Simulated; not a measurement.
The parent structure is ZrSiO₄ (space group I4_1/amd, No. 141; a = 6.616 Å, c = 5.977 Å). Axes: x, y, z lie along a, b, c of the conventional cell.

Level of theory: PBEsol (PAW, spin-orbit coupling left out).

For the base:

| Quantity | Value |
|---|---|
| Pressure | 0.00 GPa |
| Shortest interatomic distance | 3.081 bohr |

The change: tensile biaxial strain of 0.66 % in the plane normal to [001], as in epitaxy on a mismatched substrate; the out-of-plane cell vector and the atoms relax.

### Question
What does the calculation give for the out-of-plane strain after the change?

### Answer
The out-of-plane strain is -0.41 %.

### Question
What happens to the pressure?

### Answer
The pressure (mean of the normal stresses, compression positive) goes from zero to -1.59 GPa.

### Question
How does this affect the shortest interatomic distance?

### Answer
The shortest interatomic distance increases by 0.004 bohr to 3.085 bohr.

Whether these cells are dynamically stable was not tested.
